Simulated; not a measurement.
An H-capped Si nanowire along [111], 14 atoms a period besides the caps, stretched and compressed along its axis from its relaxed period of 9.512 Å, atoms relaxed at each length.

Method: PBE (plane waves to 420 eV, PAW). Mesh 1×1×4. No spin polarisation. Periodic along z alone, with about 11 Å of vacuum beside it. An idealised model, cut from the bulk lattice. Only distortions within the start's symmetry and period were free. Buckling under compression is shut out by symmetry and the short period. Energies are free energies at a Fermi–Dirac width of 0.02 eV, from the unstrained cell.

| strain (%) | energy (meV a period) | axial force (nN) | PBE gap (eV) |
|---|---|---|---|
| -3.0 | +62 | -0.68 | 3.44 |
| -1.5 | ___ | ___ | ___ |
| 0.0 | 0 | -0.01 | 3.41 |
| +1.5 | ___ | ___ | ___ |
| +3.0 | +53 | +0.61 | 3.38 |
| +6.0 | +218 | +1.24 | 3.32 |

Question: Fill in the missing entries.

Answer: 
- +1.5, energy (meV a period): +13
- +1.5, axial force (nN): +0.30
- +1.5, PBE gap (eV): 3.40
- -1.5, energy (meV a period): +16
- -1.5, axial force (nN): -0.35
- -1.5, PBE gap (eV): 3.43
